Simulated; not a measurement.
The parent structure is NaI in the rock salt structure (space group Fm-3m, No. 225; a = 6.528 Å). Axes: x, y, z lie along the cube axes.

Calculations: Kohn–Sham DFT with the PBE functional, run with PAW and 420 eV plane waves, scalar-relativistic without spin-orbit coupling.

Before the change:

| Item | Value |
|---|---|
| Pressure | 0.1 kbar |

Perturbation: tensor shear ε_xy = +1.43 % (engineering shear γ = 0.0286), atoms relaxed at fixed cell.

**Question.** Predict the new energy relative to the base.

**Answer.** The energy rises by 0.6 meV/atom.

**Question.** How does this affect the pressure?

**Answer.** The pressure (mean of the normal stresses, compression positive) remains 0.1 kbar.

The cells carry an imposed strain or load. Stability against distortions was not tested.
